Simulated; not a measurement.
TiSi2 with two functionals, Si → Ru

The reference is TiSi$_{2}$ (space group Cmcm, No. 63; a = 3.546 Å, b = 13.565 Å, c = 3.580 Å).

(Cell as relaxed with PBE.)

Levels (PAW, earlier PAW set): PBE (420 eV, no SOC); r2SCAN (500 eV, without spin-orbit coupling).

Each level relaxes its own structure.

```tsv
base	PBE	r2SCAN
volume per atom	14.35 Å³	14.17 Å³
band gap	zero	zero
```

Now apply this change: full substitution Si → Ru; the structure is relaxed again.

| quantity | PBE | r2SCAN |
|---|---|---|
| volume per atom | 14.57 Å³ | (withheld) |
| band gap | zero | (withheld) |

Q: Predict the r2SCAN column.

A: 
- volume per atom, r2SCAN: 14.32 Å³
- band gap, r2SCAN: zero

PBE's volume per atom lies 0.25 Å³ above r2SCAN's (1.8 %); the two agree on the band gap. Neither level is exact; r2SCAN is the comparison here, not a measurement.

Stability against distortions was not tested. As relaxed here, TiRu2 is a hypothetical phase, not in the database extracts checked. The final runs are not spin-polarised. TiRu2 changed shape or symmetry markedly on relaxing and may have left the parent's structure type.
